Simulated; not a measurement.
**HgTe: pressure 22.5 GPa**

Take HgTe in the zinc blende structure (space group F-43m, No. 216; a = 6.573 Å) as the base.

Modification: a hydrostatic pressure of 22.5 GPa.

The values are results of r2SCAN (PAW; 500 eV plane waves; no spin-orbit coupling), earlier PAW set, not measurements. Settings: 12×12×12 k-points, 0.05 eV Fermi–Dirac smearing.

- Volume per atom = 26.88 Å³ (base 35.50 Å³)
- Density = 10.14 g/cm³ (base 7.67 g/cm³)
- Shortest interatomic distance = 2.594 Å (base 2.846 Å)
- Enthalpy H = E + PV relative to the base's energy = +4.23 eV/atom
- Band gap = 0.23 eV (base zero)
- Valley order (the lowest conduction-band minima on the path, energy above the VBM, named in the base's zone) = Γ 0.23 eV; L along ⟨111⟩ 0.96 eV; a point along ⟨100⟩, about 0.7 Å⁻¹ from Γ 1.72 eV

With Hg and Te present, leaving out spin-orbit coupling can change the band edges. Load acts through the strain it causes; cell and atoms are relaxed under it. Whether these cells are dynamically stable was not tested. Tetrahedral semiconductors of this kind turn to denser phases somewhere between about 1 and 50 GPa; those were not computed, and HgTe leaves zinc blende well below 22.5 GPa, so the compressed cell here is hypothetical. All final runs are without spin polarisation. The zero gap of uncompressed zinc blende HgTe is a property of the material, a semimetal with inverted bands. The small gap under pressure is less certain: it depends on the functional, and spin-orbit coupling, which raises the valence-band top, could close it.
